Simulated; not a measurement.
A series of runs on a (110) slab of Tc (cut from a parent of space group no. 194; 10 atoms in the cell)

```
Tc
1.0
    4.35095     0.00000     0.00000
    0.00000     4.69250     0.00000
    0.00000     0.00000    21.47320
Tc
10
Direct
  0.75000   0.58333   0.37256
  0.25000   0.91667   0.37256
  0.75000   0.08333   0.43628
  0.25000   0.41667   0.43628
  0.75000   0.58333   0.50000
  0.25000   0.91667   0.50000
  0.75000   0.08333   0.56372
  0.25000   0.41667   0.56372
  0.75000   0.58333   0.62744
  0.25000   0.91667   0.62744
```

Base run A: PBE, PAW files, self-consistent single point.

Its settings: basis.ecutwfc = 500 eV; kpoints.mp_grid.grid = 5 5 1; hamiltonian.xc = pbe; hamiltonian.pseudopotentials = {kind: paw} (the program's default PAW files); scf.occupations.method = cold; scf.occupations.width = 0.2 eV; efield.axis = 3; efield.dipole_correction = true.

The starting cell comes from a database of computed structures (which also holds hypothetical and non-ambient phases and stackings), without a prior relaxation at this level. The slab is cut from that crystal, and its faces are unrelaxed. Its lattice was rescaled in the plane by a random factor within 2.5 % of one. Spin polarisation is off. In the base run, forces exceed 1 eV/Å.

ΔF is the free energy per atom less that of run A. 

```csv
run,"kpoints.mp_grid.grid, scf.occupations.width",ΔF (meV/atom),largest force (eV/Å),TS (meV/atom),k-points
A,"5 5 1, 0.2 eV",0.00,1.135,1.0,9
B,"4 3 1, 0.03 eV",-1.46,1.076,-0.2,6
C,"4 3 1, 0.1 eV",-0.80,1.079,0.4,6
D,"4 3 1, 0.3 eV",-1.91,1.087,0.6,6
E,"4 4 1, 0.03 eV",-5.9,1.109,0.4,9
F,"4 4 1, 0.1 eV",-6.7,1.065,0.9,9
G,"4 4 1, 0.3 eV",-7.9,1.098,-0.5,9
H,"5 5 1, 0.03 eV",0.02,1.164,-0.3,9
I,"5 5 1, 0.1 eV",0.23,1.158,0.4,9
J,"5 5 1, 0.3 eV",-1.29,1.118,5.8,9
K,"6 6 1, 0.03 eV",-5.4,1.076,-0.1,16
L,"6 6 1, 0.1 eV",-5.1,1.053,-0.2,16
M,"6 6 1, 0.3 eV",-5.4,1.050,2.1,16
```

Run D against A: The free energy goes down by 1.9 meV/atom and the largest force goes from 1.135 to 1.087 eV/Å.

Run F against A: The free energy falls by 6.7 meV/atom and the largest force goes from 1.135 to 1.065 eV/Å.

Keys are those of the program.
